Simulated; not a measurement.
An input (PBEsol (PAW; 420 eV plane waves; no spin-orbit coupling)):

Input:
```yaml
crystal:
  lattice:
    - [4.3148490888, 0, 0]
    - [0, 4.3148490888, 0]
    - [2.1574245444, -2.1574245444, 3.074056983]
  atoms:
    - { symbol: Hg, position: [0, 0, 0] }
    - { symbol: Se, position: [0.75, 0.75, 0.5] }
basis: { ecutwfc: 420, ecutrho_ratio: 4, xc_grid: 2, fft_grid_basis: typed }
kpoints: { mp_grid: { grid: [9, 9, 9] } }
hamiltonian:
  xc: pbesol
  dispersion: none
  pseudopotentials: { kind: paw }
scf: { occupations: { method: fermi_dirac, width: 0.05 } }
relax: { f_tol: 0.005, max_steps: 50, cell: { stress_tol: 0.01, fix: [a, b, gamma] } }
output: { forces: true, stress: true }
checkpoint: { write: state.ck, write_every: 1000 }
```

Q: Which symmetry and how many k-points will the program report, and about how many plane waves at Γ?

A: Space group I-4m2 (ITA 119) with 8 operations, k-points 75 of 729, and 1131 plane waves at Γ.

The cells carry an imposed strain or load. Whether these cells are dynamically stable was not tested. The final runs are not spin-polarised. The cell was made from HgSe in the zinc blende structure (space group F-43m, No. 216) by this change: biaxial strain −0.50 %, plane normal [001], relaxed out of plane.
